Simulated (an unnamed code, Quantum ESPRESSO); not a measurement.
An unnamed-code input for a self-consistent single point of FeO (Fm-3m, 4 atoms in the cell) (DFT, PBE, plane waves, PAW files):

Unnamed-code input:
```yaml
# FeO
crystal:
  lattice:
    - [4.43695100, 2.21847600, 2.21847600]
    - [2.21847600, 4.43695100, 2.21847600]
    - [2.21847600, 2.21847600, 4.43695100]
  atoms:
    - { symbol: Fe, position_ang: [0.00000000, 0.00000000, 0.00000000], spin: 4.0 }
    - { symbol: Fe, position_ang: [4.43695150, 4.43695150, 4.43695150], spin: -4.0 }
    - { symbol: O, position_ang: [2.21847575, 2.21847575, 2.21847575] }
    - { symbol: O, position_ang: [6.65542725, 6.65542725, 6.65542725] }
kpoints:
  mp_grid: { grid: [7, 7, 7] }
hamiltonian:
  xc: pbe
  pseudopotentials: { paw: { folder: ./paw }, kind: paw }
magnetization:
  spin_polarized: true
scf:
  occupations: { method: fermi_dirac, width: 0.01 eV }
output:
  forces: true
  eigenvalues: true
  stress: true
```

Question: Write the same calculation as an input for Quantum ESPRESSO.

Answer: This is the input that was run; spellings and numerical settings could be chosen otherwise.

```fortran
&CONTROL
 calculation = 'scf'
 prefix = 'FeO'
 outdir = './work'
 pseudo_dir = './'
 tprnfor = .true.
 tstress = .true.
/
&SYSTEM
 ibrav = 0
 nat = 4
 ntyp = 3
 ecutwfc = 55
 ecutrho = 330
 occupations = 'smearing'
 smearing = 'fd'
 degauss = 0.000734986
 nspin = 2
 starting_magnetization(1) = 0.500
 starting_magnetization(2) = -0.500
/
&ELECTRONS
 conv_thr = 1e-10
 mixing_beta = 0.4
/
ATOMIC_SPECIES
Fe1   55.8450  Fe.pbe-n-kjpaw_psl.1.0.0.UPF
Fe2   55.8450  Fe.pbe-n-kjpaw_psl.1.0.0.UPF
O     15.9990  O.pbe-n-kjpaw_psl.0.1.UPF
ATOMIC_POSITIONS {crystal}
Fe1   0.000000000    0.000000000    0.000000000
Fe2   0.500000000    0.500000000    0.500000000
O     0.250000000    0.250000000    0.250000000
O     0.750000000    0.750000000    0.750000000
K_POINTS {automatic}
7 7 7  0 0 0
CELL_PARAMETERS {angstrom}
   4.436951000     2.218476000     2.218476000
   2.218476000     4.436951000     2.218476000
   2.218476000     2.218476000     4.436951000
```

Basis settings and potentials, where a program has them, do not carry over. This input uses DFT, PBE, plane waves, PSlibrary PAW (PBE) pseudopotentials. Both were run: pressure -14.17 GPa in the unnamed code and -14.26 in Quantum ESPRESSO; size of the net moment 0.00 μB/atom in the unnamed code and 0.00 in Quantum ESPRESSO. The unnamed code's pressure is the one without its finite-basis correction.

On the unnamed code: the starting cell has typed, rounded lattice constants, without a prior relaxation at this level. Its lattice was rescaled by a random factor within 2.5 % of one. The magnetic order is the one reached from the typed start; others were not searched systematically. The program warned that, by what it read of turns of the moments, another magnetic order lies lower. With a pressure of about -14 GPa the cell is away from its equilibrium volume at this level.

On Quantum ESPRESSO: the starting cell has typed, rounded lattice constants, without a prior relaxation at this level. Its lattice was rescaled by a random factor within 2.5 % of one. The magnetic order is the one reached from the typed start; others were not searched systematically. With a pressure of about -14 GPa the cell is away from its equilibrium volume at this level.
